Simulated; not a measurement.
Consider CdSe in the zinc blende structure (space group F-43m, No. 216; a = 6.0818 Å).

The change: an isotropic linear strain of −0.30 %; the atoms relax in the strained cell.

Levels (PAW): PBEsol (420 eV, no SOC); r2SCAN (500 eV, spin-orbit coupling left out); HSE06 (420 eV, scalar-relativistic without spin-orbit coupling).

One geometry, relaxed with PBEsol, under each level:

Notes on the quantities. hole mass: degenerate bands, along [100].

| level | band gap | lowest conduction level above the VBM at special points | electron mass | hole mass | pressure |
|---|---|---|---|---|---|
| PBEsol | 0.50 eV | Γ 0.50 eV; L 2.30 eV; X 2.99 eV; K 3.61 eV | 0.050 mₑ (at Γ) | 0.051, 0.65, 0.65 mₑ (at Γ) | 4.8 kbar |
| r2SCAN | 1.12 eV | Γ 1.12 eV; L 2.89 eV; X 3.45 eV; K 4.10 eV | 0.097 mₑ (at Γ) | 0.10, 0.67, 0.67 mₑ (at Γ) | 19.2 kbar |
| HSE06 | [?] | [?] | – | – | – |

### Question
Give the withheld HSE06 results.

### Answer

- HSE06, band gap: 1.57 eV
- HSE06, lowest conduction level above the VBM at special points: Γ 1.57 eV; L 3.39 eV; X 3.93 eV

Single points use the geometry relaxed with PBEsol. Their cutoffs differ, which shifts pressures a little. Masses are band curvatures over ±0.01 Å⁻¹ around the edge. No phonon test of stability was made.
